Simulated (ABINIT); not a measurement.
Troubleshooting ABINIT: a failed run on MgAlH5 (C222_1, 14 atoms in the cell). The aim is a self-consistent single point with DFT, PBEsol, plane waves, norm-conserving pseudopotentials (PseudoDojo nc-sr-04 PBEsol standard).

Cell that was meant: a = 6.8853 Å, b = 6.8853 Å, c = 4.2732 Å, α = 90.00°, β = 90.00°, γ = 141.78°.

Part of the input:

```
         0.3273437820   -0.9449053119    0.0000000000
         0.3273437820    0.9449053119    0.0000000000
         0.0000000000    0.0000000000    1.0000000000
natoms 14
ntypat 3
znucl 12 13 1
typat 1 1 2 2 3 3 3 3 3 3 3 3 3 3
```

The program printed (abridged):

```
             HAVE_FC_GAMMA            HAVE_FC_GETENV   HAVE_FC_IEEE_ARITHMETIC

   HAVE_FC_IEEE_EXCEPTIONS          HAVE_FC_INT_QUAD             HAVE_FC_IOMSG

     HAVE_FC_ISO_C_BINDING  HAVE_FC_ISO_FORTRAN_2008        HAVE_FC_LONG_LINES

        HAVE_FC_MOVE_ALLOC  HAVE_FC_ON_THE_FLY_SHAPE           HAVE_FC_PRIVATE

         HAVE_FC_PROTECTED           HAVE_FC_SHIFTLR         HAVE_FC_STREAM_IO

            HAVE_FC_SYSTEM                HAVE_FFTW3          HAVE_FORTRAN2003

                 HAVE_HDF5             HAVE_HDF5_MPI        HAVE_LIBPAW_ABINIT

      HAVE_LIBTETRA_ABINIT                HAVE_LIBXC                  HAVE_MPI

                 HAVE_MPI2         HAVE_MPI2_INPLACE       HAVE_MPI_IALLGATHER

       HAVE_MPI_IALLREDUCE        HAVE_MPI_IALLTOALL       HAVE_MPI_IALLTOALLV

           HAVE_MPI_IBCAST         HAVE_MPI_IGATHERV        HAVE_MPI_INTEGER16

               HAVE_MPI_IO HAVE_MPI_TYPE_CREATE_S...               HAVE_NETCDF

       HAVE_NETCDF_FORTRAN   HAVE_NETCDF_FORTRAN_MPI           HAVE_NETCDF_MPI

             HAVE_OS_LINUX         HAVE_TIMER_ABINIT
 ++++++++++++++++++++++++++++++++++++++++++++++++++++++++++++++++++++++++++++++

 Netcdf library supports MPI-IO
-instrng: 41 lines of input have been read from file run.abi

--- !ERROR
src_file: m_invars1.F90
src_line: 319
mpi_rank: 0
message: |
    Input natom must be defined, but was absent for dataset 0
    Action: check the input file.
...

 abinit_abort: decision taken to exit. Check above messages for more info
Abort(13) on node 0 (rank 0 in comm 0): application called MPI_Abort(MPI_COMM_WORLD, 13) - process 0

--- !ERROR
src_file: m_invars1.F90
src_line: 319
mpi_rank: 0
message: |
    Input natom must be defined, but was absent for dataset 0
    Action: check the input file.
...
```

**Question.** Read the log: what does the program object to, and what is the fix?

**Answer.** The fault is a keyword that the program does not know. The program does not know a key of this name. To fix it, use the program's own name for the key. The program stopped before any SCF iteration.

An input that runs soundly differs in these lines (not the only fix; some lines may just follow from the change or write a value another way):
```diff
-natoms 14
+natom 14
```

With that input, the run converged in 11 iterations: free energy E − TS -3511.36 eV; top of the valence band (on the code's own zero) 1.11 eV; gap on the k-point mesh 3.61 eV; pressure -0.58 GPa; largest force (vector length) 0.052 eV/Å (DFT, PBEsol, plane waves, norm-conserving pseudopotentials (PseudoDojo nc-sr-04 PBEsol standard)).

On the sound input: the starting cell comes from a database of computed structures (which also holds hypothetical and non-ambient phases and stackings), without a prior relaxation at this level. The shifted mesh does not hold Γ, so a gap read on it misses any band edge there.
